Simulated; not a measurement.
Take ZrN in the rock salt structure (space group Fm-3m, No. 225; a = 4.595 Å; relaxed with 0.1 eV smearing) as the base. Axes: x, y, z lie along the cube axes.

(Cell as relaxed with PBE.)

Levels (PAW): PBE (420 eV, no spin-orbit coupling); r2SCAN (500 eV, no SOC).

Each level relaxes its own structure.

```json
[
 {"base": "volume per atom", "PBE": "12.13 Å³", "r2SCAN": "12.06 Å³"},
 {"base": "lattice parameter a", "PBE": "4.595 Å", "r2SCAN": "4.586 Å"},
 {"base": "band gap", "PBE": "zero", "r2SCAN": "zero"}
]
```

Now apply this change: tensor shear ε_xy = +2.93 % (engineering shear γ = 0.0586), atoms relaxed at fixed cell.

```json
[
 {"quantity": "stress (xx, yy, zz, yz, xz, xy; compression positive)", "PBE": "(0.4, 0.4, -0.2, 0.0, 0.0, -7.1) GPa", "r2SCAN": "___"},
 {"quantity": "energy relative to the base (free energy F)", "PBE": "+16 meV/atom", "r2SCAN": "___"}
]
```

Question: What does r2SCAN give?

Answer: 
- stress (xx, yy, zz, yz, xz, xy; compression positive), r2SCAN: (0.4, 0.4, -0.2, 0.0, 0.0, -7.6) GPa
- energy relative to the base (free energy F), r2SCAN: +17 meV/atom

PBE's energy relative to the base lies 0.9 meV/atom below r2SCAN's. Neither level is exact; r2SCAN is the comparison here, not a measurement.

The cells carry an imposed strain or load. Stability against distortions was not tested. All final runs are without spin polarisation. An odd electron count without spin: ZrN.
